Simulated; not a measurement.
A set of related cells and their work function (top / bottom face where they differ).

Cell A: a sheet of composition Co3 laid out as a (0001) plane of Co (hcp, P6₃/mmc), 3 atoms, hexagonal cell of 2.49 Å (5.4 Å²), symmetry P-6m2, 4.0 Å thick under 16 Å of vacuum, in-plane vectors held at the crystal's; planes from bottom to top: Co × 3; all atoms within 0.5 Å of the crystal's sites, so no reconstruction; a model cell; spin state with PBE: parallel moments, net moment 5.1 μB a cell, k-point mesh 21×21×1.
```xyz
3
Lattice="2.4933 0.0000 0.0000 -1.2467 2.1593 0.0000 0.0000 0.0000 20.0289" Properties=species:S:1:pos:R:3 pbc="T T T"
Co     0.0000     0.0000     8.0330
Co     0.0000     1.4395    10.0144
Co     0.0000     0.0000    11.9959
```

Cell B: a sheet of composition Co3H laid out as a (0001) plane of Co (hcp, P6₃/mmc), 4 atoms, hexagonal cell of 2.49 Å (5.4 Å²), symmetry P3m1, 4.9 Å thick under 16 Å of vacuum, in-plane vectors held at the crystal's; planes from bottom to top: Co × 3 | H; added, foreign or displaced atoms, above the top plane: H bound to 3 Co at 1.70 Å; a model cell; spin state with PBE: parallel moments, net moment 4.6 μB a cell, k-point mesh 21×21×1.
```yaml
crystal:
  lattice:
    - [2.49334, 0.00000, 0.00000]
    - [-1.24667, 2.15930, 0.00000]
    - [0.00000, 0.00000, 20.96927]
  atoms:
    - { symbol: Co, position: [0.00000, 0.00000, 0.38393] }
    - { symbol: Co, position: [0.33333, 0.66667, 0.47726] }
    - { symbol: Co, position: [0.00000, 0.00000, 0.57362] }
    - { symbol: H, position: [0.66667, 0.33333, 0.61640] }
```

Cell C: a slab of Co (hcp, P6₃/mmc) cut along (0001), 4 atoms, hexagonal cell of 2.49 Å (5.4 Å²), symmetry P3m1, 5.2 Å thick under 16 Å of vacuum, in-plane vectors held at the crystal's; planes from bottom to top: Co × 3 | O; added, foreign or displaced atoms, above the top plane: O bound to 3 Co at 1.78 Å; spin state with PBE: parallel moments, net moment 3.7 μB a cell, k-point mesh 21×21×1.
```yaml
crystal:
  lattice:
    - [2.49334, 0.00000, 0.00000]
    - [-1.24667, 2.15930, 0.00000]
    - [0.00000, 0.00000, 21.13755]
  atoms:
    - { symbol: Co, position: [0.00000, 0.00000, 0.37778] }
    - { symbol: Co, position: [0.33333, 0.66667, 0.47002] }
    - { symbol: Co, position: [0.00000, 0.00000, 0.57270] }
    - { symbol: O, position: [0.66667, 0.33333, 0.62235] }
```

Plane-wave PAW calculations with the program, its PAW set soft_1, cutoff 420 eV. The structures are at rest with PBE, within the held lattices. Neutral cells; Fermi-Dirac smearing of at most 0.10 eV in the solids, energies taken to zero width. No Hubbard U is applied. No search over spin orders was made beyond those shown. Values are for these cell sizes. A dispersion term ran beside these levels; it doesn't touch the electrons. Vacuum level less Fermi level; the slabs are metallic.

What does PBE give for the work function (top / bottom face where they differ) of each cell (eV)?


```
cell          PBE
----  -----------
A            4.97
B     4.84 / 4.94
C     6.77 / 5.03
```

With PBE the top face's value is lowest for B and highest for C.
